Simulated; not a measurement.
Functionals compared on a constructed model of the (111)A surface of zinc-blende InP (in the relaxation 2 In–P bonds formed), In-terminated, 2x2 P adatom started at T1 (the label names the starting site; the largest shift of an atom in the relaxation was 2.5 Å; bottom of the slab: 3 H on 4 bottom sites), in the program (plane waves, PAW). The structure was relaxed with PBE; the other rows are single points on it. Cutoff 420 eV (500 eV for r2SCAN).

Set-up: 36 atoms, 15.2 Å thick at the start with caps and adatoms; mesh 3x3x1; 0.025 eV smearing; dipole correction on; 8 atoms held, the rest relaxed; symmetry of the start imposed; no spin, no spin-orbit, no U. In PBE it lies 0.05 eV a 1x1 cell over the lowest computed structure of the same composition (2x2 P adatom at H3). These notes are the PBE run's.

| functional | gap of the slab on its k-mesh (eV) | highest filled level below the top vacuum level (eV) | rough cost of the single point |
|---|---|---|---|
| PBE | 0.29 | 4.97 | – |
| r2SCAN | … | … | around 6 core-minutes (rough) |

Problem. Fill in the missing entries.

Solution. 
- r2SCAN, gap of the slab on its k-mesh (eV): 0.52
- r2SCAN, highest filled level below the top vacuum level (eV): 5.16

The program is an electronic-structure code.
